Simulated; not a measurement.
Structures of equal composition on the (100) surface of rock-salt TiC: Hf on all Ti sites of the second plane; Hf on all Ti sites of the top plane. The slabs share one bottom face, and each structure is named by its start. These are constructed structures in small cells; real faces may alloy, dewet or reconstruct in larger ones, and not all known structures of the face are among them. Slabs of about 13 Å with all that they carry, Fermi-Dirac smearing of 0.1 eV. Bottom of the slabs: a bare face, its two planes held. Relaxed from the named starts with such symmetry as they have, on meshes of like density; energies extrapolated to zero smearing; no spin-orbit coupling, no U. Spin-polarised runs, if any, are marked in brackets, and their order is one that fits the cell; the others ran without spin.

Host crystal: rock-salt TiC, a metal or without a clear band gap (PBE).

Level of theory: PBE (plane waves to 420 eV, PAW).

Problem. Rank these by energy per 1x1 cell (lowest first), as PBE gives it.

Solution. Hf on all Ti sites of the top plane (0.000 eV), Hf on all Ti sites of the second plane (0.173 eV)
